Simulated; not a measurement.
## A computed series for SnSe2: response to strain

The reference is SnSe₂ in the CdI2 type structure (space group P-3m1, No. 164; layered, stacked along the Cartesian z axis).

```yaml
crystal:
  lattice:
    - [3.84018, 0.00000, 0.00000]
    - [-1.92009, 3.32569, 0.00000]
    - [0.00000, 0.00000, 6.00656]
  atoms:
    - { symbol: Sn, position: [0.00000, 0.00000, 0.00000] }
    - { symbol: Se, position: [0.33333, 0.66667, 0.26530] }
    - { symbol: Se, position: [0.66667, 0.33333, 0.73470] }
```

Cartesian axes are those of the cell as printed.

Strains are applied to the cell and any free atomic positions relax.

Calculations: PBE-D3(BJ), no SOC.

Base values:

Smallest direct gap: 0.82 eV

Problem. The aim is a smallest direct gap between 0.92 eV and 1.00 eV. Which of these changes reaches it?
(A) uniaxial strain ε_xx = +2.00 %
(B) uniaxial strain ε_xx = −1.50 %
(C) uniaxial strain ε_xx = +1.50 %
(D) uniaxial strain ε_xx = +1.00 %
(E) uniaxial strain ε_xx = +3.00 %

Solution. B, uniaxial strain ε_xx = −1.50 %. It gives 0.95 eV; uniaxial strain ε_xx = +1.50 % gives 0.69 eV; uniaxial strain ε_xx = +3.00 % gives 0.57 eV; uniaxial strain ε_xx = +2.00 % gives 0.65 eV; uniaxial strain ε_xx = +1.00 % gives 0.73 eV. Changes not listed may reach it too

Stability against distortions was not tested.
